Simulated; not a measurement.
# KNbO3 under a change: holes 7.0×10^21 cm⁻³

The parent structure is KNbO₃ in the cubic perovskite structure (space group Pm-3m, No. 221; a = 3.9865 Å).

One thing is altered: 0.443 holes added to each cell, a density of 7.0×10^21 cm⁻³, with a uniform compensating background at fixed cell and a 300 K Fermi–Dirac width.

All numbers come from plane-wave PAW DFT at the PBEsol level (unnamed code 420 eV), spin-orbit coupling left out. Settings: 12×12×12 k-points, 0.0259 eV Fermi–Dirac smearing.

```json
[
 {"quantity": "gap between the host's bands", "base": "1.53 eV", "changed": "1.76 eV", "shift": "+0.23 eV"},
 {"quantity": "gap character", "base": "indirect, R → Γ", "changed": "indirect, R → Γ", "shift": "–"},
 {"quantity": "Fermi level relative to the doped band's edge (positive inside the band; to 0.05 eV)", "base": "–", "changed": "+0.20 eV", "shift": "–"}
]
```

Cost of the whole job for the changed cell (relaxation, final SCF and bands): roughly 11 core-seconds.

Carriers are added with a uniform compensating background; total energy and stress of such cells depend on the potential's zero and are not compared; many-body gap narrowing is missing at this level. Stability against distortions was not tested. Many cubic perovskites are stable only at high temperature; tilts and polar distortions were not tested. This is not the structure that KNbO3 has at room temperature and ambient pressure.
